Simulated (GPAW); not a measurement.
## A series of runs on Cs₂YHgI₆ (Fm-3m, 10 atoms in the cell)

```
CELL_PARAMETERS angstrom
      0.00000     6.27290     6.27290
      6.27290     0.00000     6.27290
      6.27290     6.27290     0.00000
ATOMIC_POSITIONS crystal
  Cs 0.75000 0.75000 0.75000
  Cs 0.25000 0.25000 0.25000
  Y  0.00000 0.00000 0.00000
  Hg 0.50000 0.50000 0.50000
  I  0.75822 0.24178 0.24178
  I  0.24178 0.75822 0.75822
  I  0.24178 0.75822 0.24178
  I  0.75822 0.24178 0.75822
  I  0.24178 0.24178 0.75822
  I  0.75822 0.75822 0.24178
```

Base run A: PBEsol, LCAO dzp, GPAW PAW datasets PBEsol (made by gpaw-setup) (GPAW), self-consistent single point.

Its settings: mode = lcao; h = 0.18 Å; basis = dzp; xc = PBEsol; kpts = 3 3 3; mesh shift (steps) = 0 0 0; occupations.name = marzari-vanderbilt; occupations.width = 0.272 eV; convergence.forces = 0.001 eV/Å; symmetry.symmorphic = false; symmetry.tolerance = 0.0005; maxiter = 120.

The starting cell comes from a database of computed structures (which also holds hypothetical and non-ambient phases and stackings), without a prior relaxation at this level. Values carry the incompleteness of an atom-centred basis.

ΔF is the free energy per atom less that of run A. 

Runs B, C, E sample the zone with one or two k-points, far too few for so small a cell.

Run A gave: largest force (eV/Å) 0.034; k-points 4.

Runs:
- B: kpts, kpts_shift = 1 1 1, 0 0 0
- C: kpts, kpts_shift = 1 1 1, 0.5 0.5 0.5
- D: kpts, kpts_shift = 2 2 2, 0 0 0
- E: kpts, kpts_shift = 2 2 2, 0.5 0.5 0.5
- F: kpts, kpts_shift = 3 3 3, 0.5 0.5 0.5
- G: kpts, kpts_shift = 3 3 3, 0 0 0.5

Problem. What does run F change against A?

Solution. The free energy falls by 1.0 meV/atom and the largest force goes from 0.034 to 0.027 eV/Å.

| run | ΔF (meV/atom) | largest force (eV/Å) | k-points |
|---|---|---|---|
| A | 0.00 | 0.034 | 4 |
| B | 299.0 | 0.064 | 1 |
| C | 50.9 | 0.206 | 1 |
| D | -8.3 | 0.029 | 3 |
| E | 3.3 | 0.025 | 2 |
| F | -1.05 | 0.027 | 6 |
| G | -1.07 | 0.027 | 6 |
